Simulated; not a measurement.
Cell and atoms of amorphous Si30O60 on 4H silicon carbide (0001): Atoms 1 to 160 are the crystal's; the lateral cell is the crystal's, and c was relaxed.

```
C8O6Si11
1.0
   12.37635     0.00000     0.00000
    0.00000    10.71824     0.00000
    0.00000     0.00000    23.23487
C Si O
80 110 60
Cartesian
  0.07818   1.63883   0.23814
  1.72752   4.32898   0.21713
  0.14740   7.07034   0.16262
  1.78199   9.69370   0.15714
  3.13184   1.88263   0.13596
  4.68004   4.41320   0.19673
  3.22722   7.20884   0.25998
  4.63650   9.72475   0.19793
  6.31418   1.70471   0.25463
  7.84341   4.29854   0.16335
  6.41146   7.07147  23.20229
  7.86384   9.79303   0.19768
  9.28388   1.63484   0.21794
 10.94405   4.34808   0.20016
  9.43565   7.02032   0.22412
 10.94848   9.70702   0.49621
  0.12120  10.63131   2.73883
  1.60658   2.60717   2.79368
  0.09450   5.28679   2.68840
  1.62337   7.97831   2.78209
  3.17887  10.70521   2.72374
  4.72778   2.62357   2.73250
  3.17358   5.33084   2.74122
  4.77697   7.96937   2.74996
  6.25519  10.64483   2.71459
  7.80857   2.60995   2.83296
  6.25804   5.30810   2.64010
  7.81183   7.99013   2.67199
  9.36106  10.64699   2.81059
 10.88901   2.59373   2.70948
  9.35634   5.26229   2.73100
 10.93476   7.95906   2.74974
  1.61155   0.83497   5.28995
  0.04743   3.52038   5.25647
  1.60193   6.19833   5.28100
  0.06443   8.87341   5.30023
  4.70595   0.85358   5.27796
  3.15558   3.53201   5.27330
  4.70382   6.20339   5.27472
  3.16997   8.88431   5.26336
  7.78473   0.83709   5.28787
  6.24001   3.54410   5.27517
  7.77965   6.19772   5.24197
  6.25207   8.88472   5.29298
 10.90224   0.83385   5.26839
  9.34615   3.51365   5.28875
 10.88444   6.18816   5.25622
  9.33330   8.86007   5.27123
  0.04387  10.67144   7.79657
  1.58092   2.64482   7.77016
  0.02685   5.31926   7.77199
  1.60686   7.99751   7.81882
  3.14239  10.68142   7.79579
  4.68510   2.65379   7.81801
  3.12976   5.33840   7.81083
  4.67883   7.99007   7.84309
  6.22690  10.69288   7.80827
  7.77259   2.65339   7.79433
  6.20907   5.33234   7.83547
  7.75946   7.98175   7.81879
  9.32234  10.67678   7.76606
 10.87162   2.63251   7.78671
  9.29978   5.32689   7.78725
 10.85880   7.99504   7.79114
  0.02828   1.73368  10.33161
  1.53953   4.44207  10.25285
  0.01769   7.12793  10.28558
  1.59045   9.80832  10.33925
  3.09262   1.77955  10.31166
  4.59797   4.46142  10.38854
  3.11809   7.12588  10.52825
  4.68394   9.81534  10.30818
  6.25436   1.79172  10.41168
  7.72061   4.45519  10.33128
  6.18735   7.11821  10.51689
  7.76712   9.78649  10.27300
  9.30602   1.74871  10.30486
 10.80716   4.45230  10.29126
  9.29234   7.12843  10.37709
 10.83747   9.80918  10.30087
  0.16984  10.55879   0.79857
  1.59216   2.58983   0.93120
  0.14831   5.25583   0.75037
  1.64087   7.96407   0.90704
  3.18724   0.05453   0.79902
  4.72915   2.62692   0.82884
  3.18833   5.39554   0.83705
  4.84435   7.95300   0.85351
  6.22732  10.58627   0.77589
  7.84996   2.57442   0.98574
  6.29959   5.29732   0.66755
  7.95527   7.93524   0.68503
  9.39445  10.61154   0.93198
 10.85753   2.55167   0.78973
  9.42983   5.32147   0.80599
 10.90625   7.88489   0.78274
  1.62910   0.82368   3.39317
  0.05141   3.51252   3.34861
  1.61689   6.19052   3.37438
  0.07436   8.85992   3.38914
  4.72669   0.84176   3.36359
  3.16857   3.52947   3.35322
  4.73375   6.19480   3.35713
  3.19356   8.88697   3.33221
  7.79616   0.81162   3.38659
  6.25733   3.53867   3.35474
  7.81050   6.19994   3.29992
  6.29790   8.87115   3.36641
 10.92769   0.81504   3.35798
  9.36458   3.50520   3.38468
 10.90675   6.17752   3.33445
  9.36585   8.83633   3.34900
  0.06237  10.66082   5.89865
  1.59769   2.63249   5.87240
  0.04574   5.30533   5.87819
  1.61887   7.98733   5.89814
  3.16017  10.67121   5.89035
  4.70070   2.64376   5.89743
  3.15211   5.32224   5.89861
  4.70408   7.98480   5.90573
  6.24227  10.67563   5.90011
  7.78590   2.63564   5.88582
  6.24012   5.32370   5.90883
  7.78565   7.97281   5.89421
  9.34137  10.65737   5.86668
 10.88880   2.62135   5.88679
  9.32774   5.31031   5.87471
 10.88032   7.97600   5.88299
  0.03898   1.73916   8.41072
  1.57730   4.43377   8.38252
  0.03619   7.11021   8.39684
  1.59209   9.79032   8.42650
  3.12336   1.76223   8.40345
  4.65074   4.44270   8.46206
  3.13418   7.10698   8.50547
  4.68331   9.78580   8.40829
  6.23897   1.77149   8.43857
  7.75376   4.43710   8.42975
  6.21247   7.10603   8.50539
  7.77893   9.78081   8.38126
  9.31818   1.74542   8.39808
 10.84511   4.42806   8.38976
  9.31344   7.10646   8.43554
 10.86100   9.79007   8.39992
  0.01607  10.67617  10.93782
  1.53813   2.66813  10.89869
 12.36064   5.33808  10.82592
  1.53025   8.03020  10.98682
  3.13361   0.01249  10.87543
  4.63752   2.66140  10.95988
  3.01525   5.29426  11.06787
  4.65516   8.09181  11.10958
  6.25132  10.70212  10.79919
  7.83888   2.69917  10.98426
  6.15547   5.27870  11.03463
  7.76399   8.03265  10.99313
  9.29372  10.69783  10.89409
 10.85593   2.65357  10.90582
  9.26824   5.33947  10.93664
 10.85378   8.02146  10.90314
  2.95518   7.38274  19.96916
  4.89501   4.98688  19.11853
 11.54269   6.26199  17.41663
  9.79248   5.34311  19.09017
  4.68849  10.13709  13.24879
  1.21418   4.34140  13.17187
 11.40341   4.06450  15.31704
  2.75748   3.44550  22.09488
  6.00377   4.46511  14.20304
  8.29059   1.14169  21.84879
 11.08570   4.33440  21.59746
 11.02686   2.69047  17.99517
  7.54188  10.67838  16.33575
  5.25926   1.63518  15.37674
  4.54878   6.23846  16.41937
  3.29915   8.82093  22.40108
  0.14789   6.98157  21.51822
  3.47676   2.85533  17.70246
 10.34919   0.38032  17.80500
 12.15337   9.12901  16.34307
  8.78711   4.05256  13.56658
 11.56740   9.59117  20.11435
  7.84145   9.82544  13.26598
  1.90050   9.52056  18.28049
  2.13333   5.58449  16.54241
 12.29701   8.91110  13.18139
  1.39611   2.45305  19.59581
 12.17610   1.41817  21.66046
  6.52484   8.06615  17.54860
  7.00207   6.59497  20.18994
  7.97047   4.08559  22.08927
  4.78777   0.17928  14.68065
 12.33990  10.45926  12.59387
  5.32893   5.40355  17.59752
  1.28733   8.16077  12.63288
  8.88142   0.41567  17.09914
 11.45299   7.88351  17.14852
  1.40635   2.82397  12.55207
  6.33382   7.74777  19.17232
 10.36561  10.02628  19.07149
  1.09914   1.27411  20.67432
 11.34071  10.49732  16.64453
  7.78456   8.31374  12.66217
  7.81779   9.92545  14.86584
  2.64163   8.06649  18.52926
  4.44204   3.42909  18.90137
  0.05548   2.98524  18.83278
  1.61169   7.19049  20.84628
 11.41073   0.00713  21.30468
  9.91851   4.89429  20.65047
  5.10095   5.52639  15.03550
  3.73841   8.54593  20.84574
  2.40683   1.87888  18.45498
 11.47173   2.88342  16.42531
  2.65415   5.09707  12.72830
  0.02867   5.23313  12.47269
  6.73051   1.32972  15.99667
  6.64087   7.18439  21.71785
  0.56322   4.12867  14.66601
 11.05481   5.50112  16.02117
 10.99050   8.13357  12.55036
  6.18806   5.17123  20.05891
 11.34015   2.75280  21.18079
 11.50651   8.08463  20.77571
 12.26778   5.40173  21.15222
  9.03077  10.68116  12.56613
  0.80243   5.89478  17.54601
  6.71104   9.69702  17.31998
  8.14416   2.83845  12.62669
 10.18474   3.65352  14.30097
  5.37508   2.92868  14.36667
  6.00826   5.01665  12.66115
  4.22460   1.96071  16.57515
 12.15192   8.82851  14.76149
  6.69401   1.72655  22.07144
  3.69341   5.97380  19.66311
  4.24325   4.22001  22.02511
  0.60033   9.68119  19.28690
  3.42592   0.13071  12.52303
  7.59779   4.42526  14.64073
  9.14928   5.31772  12.58622
  2.65015   4.06698  16.99205
  2.15692   3.53935  20.57012
  6.30852  10.54142  12.61494
  8.11898  10.17243  22.00816
  4.65738   8.54420  12.79121
  5.16901   7.75466  16.60217
  8.43494   6.29374  19.32817
  9.85971   3.82565  18.33917
  1.34088   9.35981  16.74209
```

Method: PBE, scalar-relativistic without spin-orbit coupling (plane waves to 420 eV, PAW).

The film was packed at random, melted and quenched on the CHGNet potential while the crystal's atoms were held, annealed with the faces free, and all was then relaxed with DFT. O atoms were pushed apart under 1.9 Å during the dynamics, to hinder bonds among them. The hot cell started wider than the set density and was brought back towards it in steps. It is the lowest in DFT energy of 8 quenches. It is a model cell: composition and starting density were chosen by hand. No dispersion term was used.

Neighbours within C-C 1.78 Å, C-Si 2.19 Å, C-O 1.70 Å, Si-Si 2.60 Å, Si-O 1.96 Å, O-O 1.58 Å count as bonded. Two cations that share two anions don't count as bonded, nor two that share one unless they lie closer than C-C 1.63 Å, C-Si 2.00 Å, Si-Si 2.38 Å.

Problem. Which bonds join crystal and film, and how many per nm² of interface (two interfaces a cell)?

Solution. Si-O: 14 (5.3 per nm²), C-Si: 9 (3.4 per nm²), C-O: 5 (1.9 per nm²), Si-Si: 4 (1.5 per nm²).

Problem. Give the coordination and bond lengths of the film's atoms.

Solution. 
```
Property                                                         Result
-----------------------  ----------------------------------------------
Mean coordination of Si  4.00 (4 with 3, 24 with 4, 1 with 5, 1 with 7)
Mean coordination of O             2.00 (1 with 1, 58 with 2, 1 with 3)
Mean Si-O bond                                 1.649 Å (spread 0.032 Å)
Mean Si-Si bond                                2.509 Å (spread 0.062 Å)
Bond angle at Si                              mean 106.6°, spread 15.6°
Bond angle at O                               mean 134.4°, spread 16.2°
```

Problem. How many Si atoms have 0, 1, 2, 3 and 4 or more oxygen neighbours?

Solution. 0: 66, 1: 15, 2: 3, 3: 10, 4: 16.
